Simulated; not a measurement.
Data:

```
MgSe
1.0
    0.00000     2.47503     2.47503
    2.47503     0.00000     2.47503
    2.47503     2.47503     0.00000
Mg Se
1 1
Cartesian
  0.00000   0.00000   0.00000
  2.47503   2.47503   2.47503
```

No spin polarisation.

Level of theory: LDA, no spin-orbit coupling. Γ-centred 11×11×11 mesh, Fermi–Dirac width 0.05 eV.

Q: Predict the electron mass, band gap and smallest direct gap.

A: 
* **Electron mass**: 0.54 mₑ along k, 0.24 mₑ across (at X)
* **Band gap**: 2.12 eV
* **Smallest direct gap**: 4.74 eV

Load acts through the strain it causes; cell and atoms are relaxed under it. Masses are band curvatures over ±0.01 Å⁻¹ around the edge. Along k means along the line from Γ to the band edge. Whether these cells are dynamically stable was not tested. No other phases were tried under pressure. The cell was made from MgSe in the rock salt structure (space group Fm-3m, No. 225) by this change: pressure 30 GPa.
